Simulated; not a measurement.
A relaxation of cell and atoms of TiAu (P1, 2 atoms in the cell) with the program.

Method: LDA (PW92), PAW files made with PBE (plane waves).

```yaml
crystal:
  lattice:
    - [3.27894, 0.00000, 0.00000]
    - [0.00000, 3.27894, 0.00000]
    - [0.00000, 0.00000, 3.27894]
  atoms:
    - { symbol: Ti, position: [0.51059, 0.50454, 0.51151], spin: 1.0 }
    - { symbol: Au, position: [0.98941, 0.99546, 0.98849] }
```
(The spins are starting values, not results.)

Reference input (self-consistent single point, DFT, LDA (PW92), plane waves, PAW files made with PBE): kpoints.mp_grid.grid = 6 6 6; hamiltonian.xc = lda; hamiltonian.pseudopotentials = {kind: paw} (an earlier, softer set of the program's PAW files); magnetization.spin_polarized = true; scf.occupations.method = fermi_dirac; scf.occupations.width = 0.1 eV. This run's input differs from it in these lines:

```diff
@@ -23,2 +23,4 @@
     width: 0.1
+relax:
+  cell: {}
 output:
```

The program printed (abridged):

```
   [... SCF lines of the steps left out ...]
relax step   1: F+E_penalty+E_count = -15317.34608629 eV  Δ(F+E_penalty+E_count) = +0.000e0 eV  max|allowed force component| = 1.335e-1 eV/Å  Δτ_max = 0.0000 Å  P = -11.188 GPa  Ω = 35.253 Å³  (15 SCF iters, dr2 threshold 1.00e-7 eV, accepted)
relax step   2: F+E_penalty+E_count = -15317.38645214 eV  Δ(F+E_penalty+E_count) = -4.037e-2 eV  max|allowed force component| = 7.138e-2 eV/Å  Δτ_max = 0.0424 Å  P = +13.066 GPa  Ω = 30.419 Å³  energy of the carried Pulay correction = +1.073e-3 eV  [...]
   [... lines left out ...]
relax step  19: F+E_penalty+E_count = -15317.62425004 eV  Δ(F+E_penalty+E_count) = -3.465e-5 eV  max|allowed force component| = 6.108e-6 eV/Å  Δτ_max = 0.0000 Å  P = +0.005 GPa  Ω = 31.793 Å³  energy of the carried Pulay correction = -1.420e-5 eV  [...]
relax step  20: F+E_penalty+E_count = -15317.62427240 eV  Δ(F+E_penalty+E_count) = -2.236e-5 eV  max|allowed force component| = 6.109e-6 eV/Å  Δτ_max = 0.0000 Å  P = +0.004 GPa  Ω = 31.793 Å³  stress off target by 3.11e-2 GPa  SCF on the basis [...]
basis re-selected at this cell: Δ(F+E_penalty+E_count) = -2.236e-5 eV, ΔP = -0.000 GPa vs the last step
the relaxation's final electronic state is not compared with the one that a single-point calculation of its input finds at the relaxed geometry …
Magnetization: 0.0000 μB (15.5000 up, 15.5000 down)
Absolute magnetization: 0.0000 μB (∫|ρ↑−ρ↓|, with the PAW one-centre terms)
Spin contamination: 0.0000 ħ² per cell (⟨S²⟩ above its minimum at these occupations)
Per-site moments (μB) at R_I (Å): [(4.300089463803563e-7, 1.1563784850111525), (1.7916398833734372e-8, 1.1563784850111525)]
   [... lines left out ...]
Free energy (F): -15317.624272 eV
Fermi energy:    18.517253 eV
   [... lines left out ...]
  cell:  # Å, volume = 31.7932 Å³
    - [2.8633403544843263, -8.004782446326934e-7, 2.902878880126708e-6]
    - [-8.004782446326934e-7, 3.877815673827646, -7.486159614325777e-7]
    - [2.902878880126708e-6, -7.486159614325777e-7, 2.863350615750343]
  atoms:
    - { symbol: Ti, position: [0.5000002934905404, 0.500000059886628, 0.5000001806681776] }
    - { symbol: Au, position: [-2.934905405723269e-7, -5.988662809606662e-8, -1.8066817771101245e-7] }
```

The run converged.  The full log also holds: “iter 11 did not close the SCF: its close was put off for a magnetic moment that had not settled (scf_convergence_deferred on its scf_iter line)”. The full log also holds: “iter 11 did not close the SCF: its close was put off for a magnetic moment that had not settled (scf_convergence_deferred on its scf_iter line)”.

Summary of the result:
- Free energy E − TS (on the zero of these files): -15317.6243 eV
- Fermi level (on the code's own zero): 18.52 eV
- Pressure: 0.00 GPa
- Size of the cell's spin moment: 0.00 μB
- Final cell: a = c = 2.863 Å, b = 3.878 Å, α = β = γ = 90.00°
- Final volume per atom: 15.90 Å³
- Relaxation steps: 20

The starting cell comes from a database of computed structures (which also holds hypothetical and non-ambient phases and stackings), without a prior relaxation at this level. Its atoms were displaced at random from the sites of space group no. 221. The starting moments vanished: the run ended non-magnetic. The program warned that a starting moment was not kept. The program's pressure includes its estimate of the finite-basis (Pulay) stress. One axis grew by 18 %.

Cost on one core of a shared machine: roughly 10 min.

Keys are those of the program.
